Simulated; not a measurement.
PtSe2 on PtSe2 (PtSe2 octahedral (1T); facing atoms over hollows or bridges), space group P3m1.

```
CELL_PARAMETERS angstrom
      3.70673     0.00000     0.00000
     -1.85337     3.21013     0.00000
      0.00000     0.00000    26.34000
ATOMIC_POSITIONS crystal
  Se 0.66667 0.33333 0.34871
  Pt 0.00000 0.00000 0.39918
  Se 0.33333 0.66667 0.44902
  Se 0.66667 0.33333 0.55080
  Pt 0.33333 0.66667 0.60093
  Se 0.00000 0.00000 0.65134
```

Computed with PBE+D3(BJ) (plane waves to 420 eV, PAW). Scalar-relativistic, without spin–orbit coupling; PBE gaps are too small against experiment. Its k-point mesh 9×9×1, Fermi–Dirac width 0.01 eV. A dipole correction is on.

Task: List the levels next to the gap at Γ of this cell's own (folded) zone, from the top of the valence band (the table ends after a fixed count of bands, which can cut a degenerate set).

Result: 
| band | E − E_v (eV) |
|---|---|
| v4 | -0.851 |
| v3 | -0.630 |
| v2 | -0.630 |
| v1 | -0.332 |
| c1 | 2.101 |
| c2 | 2.101 |
| c3 | 2.377 |
| c4 | 2.377 |
